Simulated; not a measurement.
Pressure series in ZnNi3N

The parent structure is ZnNi3N in the anti-perovskite structure (space group Pm-3m, No. 221; a = 3.710 Å; non-magnetic; a cell from a computed database, its experimental status unchecked).

Cell and atoms are relaxed at each pressure.

Level of theory: PBEsol (PAW, without spin-orbit coupling).

```
pressure (GPa)  volume per atom (Å³/atom)
--------------  -------------------------
-2                                 10.309
-1                                 10.261
0                                  10.215
0.3                                10.201
0.7                                     ?
1.5                                10.147
3                                  10.082
7.5                                 9.900
10                                  9.806
```

Q: Fit the third-order Birch–Murnaghan form P(V) = (3B₀/2)[(V₀/V)^(7/3) − (V₀/V)^(5/3)]·[1 + (3/4)(B₀′ − 4)((V₀/V)^(2/3) − 1)] (squares taken in P) to the rows shown and predict the withheld row.

A: Least squares on the printed values gives V₀ = 10.215 Å³/atom, B₀ = 223 GPa, B₀′ = 4.7; this predicts 10.183 Å³/atom, and the run gives 10.183 Å³/atom, in agreement.

Load acts through the strain it causes; cell and atoms are relaxed under it. No phonon test of stability was made. No other phases were tried under pressure. Starting moments died away, wholly or in part, for the base; another magnetic solution may exist. All final runs are without spin polarisation. An odd electron count without spin: ZnNi3N.
